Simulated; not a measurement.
H on the 1x1 (10-10) surface of wurtzite ZnO (cut with top plane O + Zn), one in a 2x1 cell: adsorption energies (eV for each) against ½ H2(g) (plane waves, PAW). Structures relaxed with PBE; the other functionals are single points on them, with slab and gas at the same level. No dispersion, zero-point or thermal terms. Rows are starts at which the adsorbate stayed; left out, since it moved away, changed or didn't bind there, or the run didn't converge: bridge Zn-Zn (span 3.3 Å) #2; hollow O; hollow O-O-Zn-Zn-Zn; top Zn; top Zn #2.

Host crystal: wurtzite ZnO, with a band gap (PBE, scalar-relativistic without spin-orbit coupling).

Slab: 33 atoms, 9.4 Å thick at the start under the adsorbate (thin: gaps and levels are the slab's own); k 3x4x1, smearing 0.01 eV, dipole-corrected; 16 atoms held, the rest relaxed; each run with such symmetry as its start has (a mirror plane, which can hold H at a site that is no true minimum); spin-polarised, no spin-orbit, no U, no dispersion correction.

| site | PBE | RPBE | r2SCAN |
|---|---|---|---|
| top O | -0.01 | 0.12 | 0.21 |
| over O at depth 0.9 Å | 2.20 | 2.33 | 2.28 |
| bridge Zn-Zn (span 3.3 Å) | 1.90 | 1.97 | 1.98 |

RPBE moves the energies by 0.11 eV on average against PBE and puts 'top O' lowest, as PBE does. r2SCAN moves the energies by 0.13 eV on average against PBE and puts 'top O' lowest, as PBE does. 'Over O at depth 0.9 Å' lies about as high as a free H atom (half the bond energy of H2 above ½ H2), so H is hardly bound there, if at all.

The program is a quantum-chemistry and plane-wave code.
